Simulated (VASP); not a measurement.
K2S: energy against volume

K2S (antifluorite, Fm-3m, 34.589 Å³/atom and stress up to 0.06 GPa in the relaxed cell, cube axes along x, y and z) under an equal strain ε along all three axes. PBE in VASP (plane waves, PAW), 480 eV, 8×8×8 Γ-centred mesh, Gaussian smearing 0.05 eV; ions are relaxed, or left where forces stay under 0.02 eV/Å, within the symmetry of each cell.

Here V stands for volume and E for E less E0.

```csv
volume (Å³/atom),E less E0 (meV/atom),pressure (GPa)
31.5687,?,?
32.5551,8.84,1.34
33.0559,5.11,0.99
33.5619,2.43,0.65
34.0730,0.74,0.34
34.5892,0.00,0.06
35.1107,0.17,-0.22
35.6373,1.20,-0.46
36.1692,3.04,-0.70
36.7064,5.66,-0.92
```

Taking the third-order Birch-Murnaghan form, a cubic in V^(-2/3) for E over the 9 complete rows: With u = V^(-2/3) - 0.0942, the rows have u = 0.0038815, 0.0028884, 0.0019101, 0.0009466, -0.0000024, -0.0009375, -0.0018585, -0.0027661, -0.0036604. Least squares gives E = 0.005 + 297.2·u + 506533·u² + 873405·u³. Residuals (row less fit): -0.001, 0.000, 0.003, -0.001, -0.004, -0.001, 0.003, 0.000, -0.001; standard error 0.003 (degrees of freedom: 5). Its minimum lies at u = -0.0002936, so V0 = (0.0939064)^(-3/2) = 34.75. There d²E/du² = 1012000 and d³E/du³ = 5240000, so B0 = (4/9) × 34.75^(-7/3) × 1012000 × 0.160218 = 18.3 GPa (the last factor turns the table's units into GPa), and B0' = 4 + (2/3) × 0.0939064 × (5240000)/1012000 = 4.3. B0' rests on the cubic coefficient alone and has a standard error of 0.1 from these residuals.

### Question
Predict the withheld E at V = 31.5687 from the fit, and compare with the calculation.

### Answer
u = 0.0059142, so E = 0.005 + 297.2 × 0.0059142 + 506533 × 0.0059142² + 873405 × 0.0059142³ = 19.661 meV/atom. The calculation gives 19.67 meV/atom, 0.009 meV/atom above the prediction (0.0 % of the range of E in the table). The row lies outside the fitted rows, so this is an extrapolation. The scatter of the fitted rows lies at the last printed digit.

Other structures, which can take over under pressure, weren't tried. The same form fitted to the pressure column gives B0' = 4.4; series where the two differ by over 0.4 aren't shown. Rows are the converged runs of the series near zero and its far end, less any whose ions stayed unrelaxed beside relaxed ones; series whose fitted rows scatter by over a few per cent of the range, as at a crossing or softening among them, aren't shown in this form.
